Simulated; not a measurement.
## KBr: response to strain

Base system: KBr in the rock salt structure (space group Fm-3m, No. 225; a = 6.7052 Å). Axes: x, y, z lie along the cube axes.

Strains are applied to the cell and any free atomic positions relax; under biaxial strain the out-of-plane vector relaxes too; under stress the whole cell relaxes.

Levels (PAW): PBE (420 eV, no spin-orbit coupling); r2SCAN (500 eV, no SOC).

The base cell above is that of PBE; each level relaxes its own structures.

```json
[
 {"case": "biaxial strain −0.92 %, plane normal [001], relaxed out of plane", "shift of the gap caused by the change, PBE": "+0.04 eV", "shift of the gap caused by the change, r2SCAN": "+0.04 eV"},
 {"case": "biaxial strain +1.40 %, plane normal [001], relaxed out of plane", "shift of the gap caused by the change, PBE": "-0.06 eV", "shift of the gap caused by the change, r2SCAN": "…"},
 {"case": "biaxial strain −1.34 %, plane normal [110], relaxed out of plane", "shift of the gap caused by the change, PBE": "+0.02 eV", "shift of the gap caused by the change, r2SCAN": "+0.02 eV"},
 {"case": "biaxial strain −1.16 %, plane normal [110], relaxed out of plane", "shift of the gap caused by the change, PBE": "+0.01 eV", "shift of the gap caused by the change, r2SCAN": "…"},
 {"case": "isotropic strain −3.17 %", "shift of the gap caused by the change, PBE": "+0.26 eV", "shift of the gap caused by the change, r2SCAN": "+0.29 eV"},
 {"case": "uniaxial strain ε_yy = −2.07 %", "shift of the gap caused by the change, PBE": "+0.05 eV", "shift of the gap caused by the change, r2SCAN": "+0.05 eV"},
 {"case": "uniaxial stress, 1 GPa tension along z", "shift of the gap caused by the change, PBE": "-0.09 eV", "shift of the gap caused by the change, r2SCAN": "-0.08 eV"},
 {"case": "tensor shear ε_xy = +2.42 %", "shift of the gap caused by the change, PBE": "-0.06 eV", "shift of the gap caused by the change, r2SCAN": "…"},
 {"case": "uniaxial stress, 3 GPa compression along x", "shift of the gap caused by the change, PBE": "+0.08 eV", "shift of the gap caused by the change, r2SCAN": "…"},
 {"case": "strain tensor (xx, yy, zz, yz, xz, xy) = (+1.72, +1.76, −0.03, −1.67, −1.29, −1.61) %", "shift of the gap caused by the change, PBE": "-0.15 eV", "shift of the gap caused by the change, r2SCAN": "…"},
 {"case": "strain tensor (xx, yy, zz, yz, xz, xy) = (−1.60, +1.07, +0.78, +0.24, −0.35, −0.27) %", "shift of the gap caused by the change, PBE": "-0.02 eV", "shift of the gap caused by the change, r2SCAN": "-0.02 eV"}
]
```

Complete the table.


- biaxial strain +1.40 %, plane normal [001], relaxed out of plane, shift of the gap caused by the change, r2SCAN: -0.07 eV
- biaxial strain −1.16 %, plane normal [110], relaxed out of plane, shift of the gap caused by the change, r2SCAN: +0.02 eV
- tensor shear ε_xy = +2.42 %, shift of the gap caused by the change, r2SCAN: -0.06 eV
- uniaxial stress, 3 GPa compression along x, shift of the gap caused by the change, r2SCAN: +0.07 eV
- strain tensor (xx, yy, zz, yz, xz, xy) = (+1.72, +1.76, −0.03, −1.67, −1.29, −1.61) %, shift of the gap caused by the change, r2SCAN: -0.17 eV

The two levels differ by at most about 0.03 eV. Near ties aside, they put the cases in the same order.

Beyond what the load breaks, stability against distortions was not tested.
